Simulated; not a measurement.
The parent structure is Ti in the hcp (Mg type) structure (space group P6_3/mmc, No. 194; relaxed with 0.1 eV smearing).

```
Ti
1.0
    2.93978     0.00000     0.00000
   -1.46989     2.54593     0.00000
    0.00000     0.00000     4.65400
Ti
2
Direct
  0.33333   0.66667   0.75000
  0.66667   0.33333   0.25000
```

Cartesian axes are those of the cell as printed.

Method: PBE/PAW, without spin-orbit coupling.

One change was made to it. Results:

```json
[
 {"quantity": "energy relative to the base (free energy F)", "base": "0 meV/atom", "after": "+3.2 meV/atom"},
 {"quantity": "pressure", "base": "0.0 GPa", "after": "-2.5 GPa"},
 {"quantity": "space group", "base": "P6_3/mmc (No. 194)", "after": "P6_3/mmc (No. 194)"}
]
```

Task: Which of these changes matches the shifts?
A. strain tensor (xx, yy, zz, yz, xz, xy) = (−2.24, +0.50, +0.19, −0.45, +0.49, −0.34) %
B. biaxial strain −1.05 %, plane normal [001]
C. uniaxial strain ε_zz = +4.51 %, other cell strains held at zero
D. isotropic strain +0.77 %

Result: D, isotropic strain +0.77 %. For comparison, the energy relative to the base in the other runs: uniaxial strain ε_zz = +4.51 % gives +19 meV/atom; strain tensor (xx, yy, zz, yz, xz, xy) = (−2.24, +0.50, +0.19, −0.45, +0.49, −0.34) % gives +3.9 meV/atom.

Each relaxation kept the symmetry of its starting cell; stability was not tested. No spin polarisation for Ti.
